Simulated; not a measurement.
## A self-consistent single point of Fe3Ge (Fm-3m, 4 atoms in the cell) with the unnamed code

Method of the run: LDA (PW92), default PAW files made with PBE (plane waves; the unnamed code).

This input was run:

Unnamed-code input:
```yaml
crystal:
  lattice:
    - [0.00000000, 2.86695800, 2.86695800]
    - [2.86695800, 0.00000000, 2.86695800]
    - [2.86695800, 2.86695800, 0.00000000]
  atoms:
    - { symbol: Fe, position_ang: [2.86695800, 2.86695800, 2.86695800], spin: 4.0 }
    - { symbol: Fe, position_ang: [1.43347900, 1.43347900, 1.43347900], spin: 4.0 }
    - { symbol: Fe, position_ang: [4.30043700, 4.30043700, 4.30043700], spin: 4.0 }
    - { symbol: Ge, position_ang: [0.00000000, 0.00000000, 0.00000000] }
basis:
  ecutwfc: 420.0
kpoints:
  mp_grid:
    grid: [10, 10, 10]
hamiltonian:
  xc: lda
  pseudopotentials:
    kind: paw
magnetization:
  spin_polarized: true
scf:
  occupations:
    method: gaussian
    width: 0.1
output:
  forces: true
  eigenvalues: true
  stress: true
```

The program printed (abridged):

```
WARN dft: RAYON_NUM_THREADS=1 ignored (pool sized by the plan → 1); use --threads N
Pseudopotentials: kind: paw
Pseudopotential: Fe, paw, valence charge 16
Pseudopotential: Ge, paw, valence charge 14
Crystal: 4 atoms, lattice volume = 47.130 Å³
Basis set: ecut = 420 eV, 941 PW (Γ)
Bands: 45, of which v1, the nominal top of the filled ones, is band 31 counted from 1 (30 counted from 0)
Symmetry: 48 space group operations
Space group: Fm-3m (ITA 225), of the structure as read, at distance tolerance 3.6e-5 Å
Magnetic group: BNS 225.116 (UNI 1618), of the structure as read, at distance tolerance 3.6e-5 Å
k-points: 47 of 1000
PAW frozen core: Fe, regenerated for the run's functional, and the local potential with it
PAW frozen core: Ge, regenerated for the run's functional, and the local potential with it
Initial density: superposition of atomic densities (chi_scale 0.1, normalization cell)
Starting moments: Σ|m| = 12 μB on 3 of 4 sites
Initial wavefunctions: pseudopotential atomic-orbital guess
Eigensolver: davidson
Functional: x = slater, c = lda
SCF iter   1: F=—  HF=-17476.259253 eV  |F-HF|=—  |Δ(HF+E_count)|=         —  Δρ=2.15e-1 (↑2.15e-1 ↓1.29e-1)  dr2=3.20e0  dr2_m=1.24e1  M=6.004 μB ∫|m|=6.193 μB  β_m=0.30  ethr=3.10e-3  ⟨swp⟩=6.4  Hψ=14603  notcnv=0  defer=14
Mixer restart at iter 1: flushing history
all-band conjugate gradients solve this SCF's bands
preconditioner: auto → Kerker (q_TF=auto, 2.856 Å⁻¹)
spin=Collinear: Kerker preconditioning applied to the charge; magnetization (m = ρ↑ − ρ↓) channel mixes plain (no charge-response kernel on spin).
SCF iter   2: F=—  HF=-17474.291035 eV  |F-HF|=—  |Δ(HF+E_count)|=    1.97e0  Δρ=1.13e-1 (↑1.13e-1 ↓9.72e-2)  dr2=3.90e-1  dr2_m=4.67e0  M=6.304 μB ∫|m|=6.537 μB  β_m=0.50  ethr=3.10e-3  ⟨swp⟩=2.7  Hψ=6738  notcnv=0  defer=451
SCF iter   3: F=—  HF=-17475.856482 eV  |F-HF|=—  |Δ(HF+E_count)|=    1.57e0  Δρ=5.74e-2 (↑5.74e-2 ↓4.96e-2)  dr2=1.49e-1  dr2_m=1.20e0  M=5.739 μB ∫|m|=6.024 μB  β_m=0.63  ethr=6.29e-4  ⟨swp⟩=3.1  Hψ=7904  notcnv=0  defer=451
SCF iter   4: F=—  HF=-17476.078069 eV  |F-HF|=—  |Δ(HF+E_count)|=         —  Δρ=2.13e-2 (↑1.11e-2 ↓2.13e-2)  dr2=1.43e-1  dr2_m=9.89e-2  M=5.276 μB ∫|m|=5.603 μB  β_m=0.63  ethr=2.40e-4  ⟨swp⟩=2.1  Hψ=6685  notcnv=0  defer=451
Mixer restart at iter 4: flushing history
SCF iter   5: F=—  HF=-17476.045065 eV  |F-HF|=—  |Δ(HF+E_count)|=   3.30e-2  Δρ=1.34e-2 (↑1.34e-2 ↓9.16e-3)  dr2=2.00e-2  dr2_m=4.93e-2  M=5.208 μB ∫|m|=5.515 μB  β_m=0.82  ethr=2.31e-4  ⟨swp⟩=2.0  Hψ=5761  notcnv=0  defer=447
SCF iter   6: F=—  HF=-17476.047786 eV  |F-HF|=—  |Δ(HF+E_count)|=   2.72e-3  Δρ=6.37e-3 (↑4.85e-3 ↓6.37e-3)  dr2=4.76e-2  dr2_m=3.74e-4  M=5.205 μB ∫|m|=5.503 μB  β_m=0.72  ethr=3.23e-5  ⟨swp⟩=2.1  Hψ=8409  notcnv=0  defer=445
SCF iter   7: F=—  HF=-17476.037683 eV  |F-HF|=—  |Δ(HF+E_count)|=   1.01e-2  Δρ=2.67e-3 (↑2.67e-3 ↓2.13e-3)  dr2=7.04e-3  dr2_m=8.94e-5  M=5.186 μB ∫|m|=5.473 μB  β_m=0.78  ethr=3.23e-5  ⟨swp⟩=2.0  Hψ=7831  notcnv=0  defer=445
SCF iter   8: F=—  HF=-17476.037861 eV  |F-HF|=—  |Δ(HF+E_count)|=   1.78e-4  Δρ=1.24e-3 (↑1.24e-3 ↓7.56e-4)  dr2=1.32e-3  dr2_m=2.71e-5  M=5.192 μB ∫|m|=5.480 μB  β_m=0.67  ethr=1.14e-5  ⟨swp⟩=2.2  Hψ=6030  notcnv=0  defer=442
SCF iter   9: F=—  HF=-17476.037665 eV  |F-HF|=—  |Δ(HF+E_count)|=   1.95e-4  Δρ=3.24e-4 (↑3.24e-4 ↓1.42e-4)  dr2=3.76e-5  dr2_m=1.14e-5  M=5.196 μB ∫|m|=5.486 μB  β_m=0.81  ethr=2.13e-6  ⟨swp⟩=2.0  Hψ=6003  notcnv=0  defer=441
SCF iter  10: F=—  HF=-17476.037676 eV  |F-HF|=—  |Δ(HF+E_count)|=   1.06e-5  Δρ=9.21e-5 (↑9.21e-5 ↓8.09e-5)  dr2=1.38e-5  dr2_m=1.32e-7  M=5.195 μB ∫|m|=5.484 μB  β_m=0.69  ethr=6.06e-8  ⟨swp⟩=2.0  Hψ=6602  notcnv=0  defer=441
SCF iter  11: F=—  HF=-17476.037672 eV  |F-HF|=—  |Δ(HF+E_count)|=   4.44e-6  Δρ=5.99e-5 (↑5.99e-5 ↓4.65e-5)  dr2=1.92e-6  dr2_m=8.90e-7  M=5.196 μB ∫|m|=5.485 μB  β_m=0.72  ethr=2.23e-8  ⟨swp⟩=2.0  Hψ=6010  notcnv=0  defer=441
SCF iter  12: F=—  HF=-17476.037671 eV  |F-HF|=—  |Δ(HF+E_count)|=   6.53e-7  Δρ=1.25e-5 (↑1.25e-5 ↓1.18e-5)  dr2=3.26e-7  dr2_m=1.79e-8  M=5.196 μB ∫|m|=5.485 μB  β_m=0.84  ethr=3.10e-9  ⟨swp⟩=2.1  Hψ=5465  notcnv=0  defer=441
SCF iter  13: F=—  HF=-17476.037671 eV  |F-HF|=—  |Δ(HF+E_count)|=   5.80e-8  Δρ=1.19e-5 (↑2.60e-6 ↓1.19e-5)  dr2=7.03e-8  dr2_m=1.30e-8  M=5.196 μB ∫|m|=5.485 μB  β_m=0.92  ethr=5.27e-10  ⟨swp⟩=2.1  Hψ=5063  notcnv=0  defer=441
SCF iter  14: F=—  HF=-17476.037671 eV  |F-HF|=—  |Δ(HF+E_count)|=   3.00e-8  Δρ=8.82e-6 (↑2.53e-6 ↓8.82e-6)  dr2=5.58e-8  dr2_m=4.61e-9  M=5.196 μB ∫|m|=5.485 μB  β_m=0.96  ethr=1.13e-10  ⟨swp⟩=1.1  Hψ=4247  notcnv=0  defer=441
SCF iter  15: F=-17476.037671 eV  HF=-17476.037671 eV  |F-HF|=1.31e-8  |Δ(HF+E_count)|=  4.98e-10  Δρ=3.28e-6 (↑2.54e-6 ↓3.28e-6)  dr2=1.35e-8  dr2_m=1.82e-10  M=5.196 μB ∫|m|=5.485 μB  ethr=9.00e-11  ⟨swp⟩=6.9  Hψ=17512  notcnv=0
SCF 1 converged in 15 iterations: F = -17476.037671 eV  dr2 = 1.35e-8
SCF converged after 15 iterations
Magnetization: 5.1961 μB (33.5980 up, 28.4020 down)
Absolute magnetization: 5.4854 μB (∫|ρ↑−ρ↓|, with the PAW one-centre terms)
Spin contamination: 0.0667 ħ² per cell (⟨S²⟩ above its minimum at these occupations)
Per-site moments (μB) at R_I (Å): [(2.5513336672718823, 1.0241791145779984), (1.364263158159138, 1.0241791145779986), (1.3642631581591373, 1.0241791145779984), (-0.041530585867060876, 1.0241791145779986)]
Free energy (F): -17476.037671 eV
Harris-Foulkes:  -17476.037671 eV  (|F-HF|=1.31e-8)
Internal energy: -17476.023975 eV  (E = F + TS)
E sigma→0 (E₀):  -17476.030823 eV
Entropy (-TS):   -0.013696 eV (-3.424 meV/atom)
Fermi energy:    17.989193 eV
--- Per-component energies (eV) ---
  E_band       = -676.083857
  E_kinetic    = 1172.610884
  E_local      = -8114.786031  (includes V_loc(G=0)·N_el)
  E_nonlocal   = 1092.440047
  E_hartree    = 3457.457465
  E_xc         = -428.333382
  E_vxc        = -522.302929  (∫ρ·V_xc dr)
  E_paw        = -5861.823787  (= ΣΔE_a)
  E_vpaw       = -1218.967416  (= ΣTr[D̂ρ^β])
  E_aug_tail   = 0.002521  (compensation charges beyond the density's cutoff)
  E_ewald      = -8796.704626
  E_core_change = 3.112933  (= ΣΔE_core)
  E_smearing   = -0.013696  (= −TS)
  E_closure    = 0.000000  (closes the sum)
  Σ components = -17476.037671   (vs F -17476.037671, Δ=0.00e0)
--- Forces (eV/Å), atoms counted from 1 ---
  atom   1  Fe     0.00000000    -0.00000000     0.00000000
   [... zero for the other atoms too ...]
  max |Σ_I F_I| component: 1.39e-17 eV/Å
--- Stress (GPa, compression-positive) ---
      -17.647156       0.000000       0.000000
        0.000000     -17.647156      -0.000000
        0.000000       0.000000     -17.647156
  P = ⅓ Tr σ = -17.6472 GPa (-176.472 kbar)
  The stress holds the Pulay correction. Without it, at fixed plane waves, as pw.x and ABINIT print it: P = -17.7861 GPa
--- Band table (eV; the first three rows and the last of 94) ---
  k-point 0 ↑: bands = ["-69.8103", "-68.6540", "-68.6409", "-36.2515", "-36.2515", "-36.2515", "-35.1434", "-35.1434", "-35.1434", "-35.0844", "-35.0844", "-35.0844", "-6.6302", "-6.6302", "-6.6302", "-6.6053", "-6.6053", "5.9916", "13.7684", [...]
  k-point 1 ↑: bands = ["-69.8102", "-68.6537", "-68.6413", "-36.2518", "-36.2518", "-36.2515", "-35.1418", "-35.1418", "-35.1408", "-35.0873", "-35.0856", "-35.0856", "-6.6304", "-6.6299", "-6.6299", "-6.6051", "-6.6051", "6.1189", "13.5387", [...]
  k-point 2 ↑: bands = ["-69.8098", "-68.6530", "-68.6423", "-36.2528", "-36.2528", "-36.2515", "-35.1373", "-35.1373", "-35.1343", "-35.0948", "-35.0892", "-35.0892", "-6.6309", "-6.6294", "-6.6294", "-6.6044", "-6.6044", "6.4871", "13.0446", [...]
  k-point 46 ↓: bands = ["-67.1125", "-67.1109", "-66.9314", "-33.7465", "-33.7024", "-33.6700", "-33.6606", "-33.5974", "-33.5956", "-33.4202", "-33.3982", "-33.3804", "-6.6425", "-6.6391", "-6.6353", "-6.6188", "-6.6143", "8.5724", "12.4055", [...]
```

The run converged in 15 iterations.

The starting cell comes from a database of computed structures (which also holds hypothetical and non-ambient phases and stackings), without a prior relaxation at this level. Its lattice was rescaled by up to half a per cent. The magnetic order is the one reached from the typed start; others were not searched systematically. With a pressure of about -18 GPa the cell is away from its equilibrium volume at this level. The unnamed code's pressure includes its estimate of the finite-basis (Pulay) stress.
